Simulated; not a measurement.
System: cubic perovskite RbMnF3. Method: r²SCAN-D4 (plane waves, PAW).

Settings: plane-wave cutoff 560 eV, 8×8×8 k mesh, Fermi–Dirac smearing 0.01 eV, spin-polarised start, scalar-relativistic PAW data made under PBE.

Computed at the level's own relaxed cell.

What does this level give for the direct gap at Γ, band gap, volume per atom, lattice constant a and smallest direct gap on the k points sampled?


- direct gap at Γ: 4.47 eV
- band gap: 2.38 eV
- volume per atom: 15.10 Å³/atom
- lattice constant a: 4.227 Å
- smallest direct gap on the k points sampled: 3.50 eV

Measured, for comparison: equilibrium volume per atom 15.24 Å³/atom (room temperature, not corrected to a static lattice; as tabulated in Dubrovin et al. (2021), arXiv:2110.13026). Computed (rounded) less measured: equilibrium volume per atom -0.9 %. A static lattice is as a rule a little smaller and stiffer than an uncorrected measurement, which narrows the difference in the equilibrium volume per atom and would widen misses of the other sign.

Note: the run is ferromagnetic (5 μB per five-atom cell), an order that was assumed, whereas RbMnF3 is antiferromagnetic in its ground state, so the gaps are those of the ferromagnetic state; the relaxation could not lower the start's symmetry, so the cell can be a saddle point above a distorted one.

Spin–orbit coupling is not included.

Cost on a shared machine: about 8 core-minutes (a rough figure).
